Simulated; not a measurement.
**What Te → Ru does to Te**

The parent structure is Te (space group P3_121, No. 152; a = 4.521 Å, c = 5.955 Å; made of chains).

Perturbation: Ru takes the place of Te on all its sites, then cell and atoms are relaxed.

Calculations: PBE (PAW; 420 eV plane waves; without spin-orbit coupling), earlier PAW set. k-mesh 18×18×18 (Γ-centred); smearing 0.05 eV (Fermi–Dirac), for the changed cell.

The volume per atom decreases by 19.30 Å³ (35.14 Å³ → 15.84 Å³) and the density increases by 4.57 g/cm³, from 6.03 g/cm³ to 10.60 g/cm³. The space group becomes Pm-3m (No. 221) (base: P3_121 (No. 152)) and the shortest interatomic distance shrinks by 0.378 Å (2.889 Å → 2.511 Å). The band gap goes from 0.23 eV to zero.

With Te present, leaving out spin-orbit coupling can change the band edges. Whether these cells are dynamically stable was not tested. As relaxed here, Ru is a hypothetical phase, not in the database extracts checked. The final runs are not spin-polarised. No dispersion term is included, though the crystal is made of layers, chains or molecules, so its spacings can come out too wide. Ru has a high density of states at the Fermi level and may be magnetic at this level. A zero or small gap of Te can be the functional's error rather than a property of the material.
